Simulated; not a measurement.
A self-consistent single point of HfSiO4 (I4_1/amd, 12 atoms in the cell) with the unnamed code.

Method of the run: PBE0, PAW files made with PBE (plane waves; the unnamed code).

```yaml
crystal:
  lattice:
    - [-3.21280, 3.21280, 2.92409]
    - [3.21280, -3.21280, 2.92409]
    - [3.21280, 3.21280, -2.92409]
  atoms:
    - { symbol: Hf, position: [0.00000, 0.00000, 0.00000] }
    - { symbol: Hf, position: [0.75000, 0.25000, 0.50000] }
    - { symbol: Si, position: [0.25000, 0.75000, 0.50000] }
    - { symbol: Si, position: [0.50000, 0.50000, 0.00000] }
    - { symbol: O, position: [0.13409, 0.31920, 0.81489] }
    - { symbol: O, position: [0.06920, 0.75431, 0.68511] }
    - { symbol: O, position: [0.50431, 0.31920, 0.18511] }
    - { symbol: O, position: [0.06920, 0.38409, 0.31489] }
    - { symbol: O, position: [0.61591, 0.93080, 0.68511] }
    - { symbol: O, position: [0.68080, 0.86591, 0.18511] }
    - { symbol: O, position: [0.24569, 0.93080, 0.31489] }
    - { symbol: O, position: [0.68080, 0.49569, 0.81489] }
```

Reference input (self-consistent single point, DFT, HSE06, plane waves, PAW files made with PBE): basis.ecutwfc = 420 eV; kpoints.mp_grid.grid = 3 3 3; kpoints.mp_grid.shift = 0.5 0.5 0.5; hamiltonian.xc = hse06; hamiltonian.pseudopotentials = {kind: paw} (the program's default PAW files); scf.occupations.method = gaussian; scf.occupations.width = 0.05 eV. This run's input differs from it in these lines:

Unnamed-code input:
```diff
@@ -23,3 +23,3 @@
 hamiltonian:
-  xc: hse06
+  xc: pbe0
   pseudopotentials: { paw: { folder: ./paw }, kind: paw }
```

Output (repeated stretches shortened):

```
   [... inner SCF lines left out ...]
SCF 1 stopped early in 6 iterations: F = -37272.566626 eV  dr2 = 2.52e-4
Functional: x = 0.75 pbe(κ = 0.804, μ = 0.2195149727645171) + 0.25 exact, c = pbe(β = 0.06672455060314922)
Exchange kernel: α = 0.2500, full range, Wigner–Seitz truncation, v(0) = 7621.6314 eV·Å³, q-mesh 3×3×3, nearest image of the exchange supercell L = 16.21 Å, …
SCF 2 stopped early in 7 iterations: F = -37270.486322 eV  dr2 = 7.66e-6
hybrid outer 1: dexx = +5.858e-2 eV, tail = 2.11e-3 eV
   [... lines left out ...]
hybrid outer 2: dexx = +4.309e-6 eV, tail = 4.08e-7 eV, Δε = 6.63e-3 eV (about 3.18e-4 eV left of the loop's levels), ΔF = 3.78e-3 eV/Å (tail 1.51e-3)
Exchange kernel: α = 0.2500, full range, Wigner–Seitz truncation, v(0) = 7621.6314 eV·Å³, q-mesh 3×3×3, nearest image of the exchange supercell L = 16.21 Å, …
SCF 4 converged in 2 iterations: F = -37270.485348 eV  dr2 = 7.41e-10
hybrid outer 3: dexx = +3.142e-9 eV, tail = 2.13e-9 eV, Δε = 1.07e-4 eV (about 1.83e-5 eV left of the loop's levels), ΔF = 1.19e-4 eV/Å (tail 9.05e-5)
hybrid SCF converged: 3 outer / 14 inner (+6 warm-up), last move |dexx| = 3.14e-9 eV, tail = 2.13e-9 eV
Stability not checked (fock_operator)
Free energy (F): -37270.485348 eV
Frozen-core exchange: fock
Internal energy: -37270.485348 eV  (E = F + TS)
E sigma→0 (E₀):  -37270.485348 eV
Fermi energy:    12.961529 eV
--- Forces (eV/Å), atoms counted from 1 ---
  atom   1  Hf     0.00000000     0.00000000     0.00000000
  atom   2  Hf    -0.00000000     0.00000000     0.00000000
  atom   3  Si    -0.00000000     0.00000000     0.00000000
  atom   4  Si    -0.00000000     0.00000000     0.00000000
   [... lines left out ...]
  atom  12  O     -0.24013591    -0.00000000     0.03743088
--- Stress (GPa, compression-positive) ---
       19.405085       0.000000       0.000000
        0.000000      19.405085      -0.000000
        0.000000       0.000000      20.408986
  P = ⅓ Tr σ = 19.7397 GPa (197.397 kbar)
  The stress holds the Pulay correction. Without it, at fixed plane waves, as pw.x and ABINIT print it: P = 19.3923 GPa
```

The run converged, with 20 iterations in all over 4 SCF loops. Against the reference run the pressure hardly changes (19.77 to 19.74 GPa), the largest force goes from 0.254 to 0.243 eV/Å and the gap on the mesh goes from 7.799 to 8.578 eV.

The starting cell comes from a database of computed structures (which also holds hypothetical and non-ambient phases and stackings), without a prior relaxation at this level. Its lattice was rescaled by a random factor within 2.5 % of one. Spin-orbit coupling is off. With a pressure of about 20 GPa the cell is away from its equilibrium volume at this level. The unnamed code's pressure includes its estimate of the finite-basis (Pulay) stress. The shifted mesh does not hold Γ, so a gap read on it misses any band edge there.

Cost on one core of a shared machine: roughly 40 s.
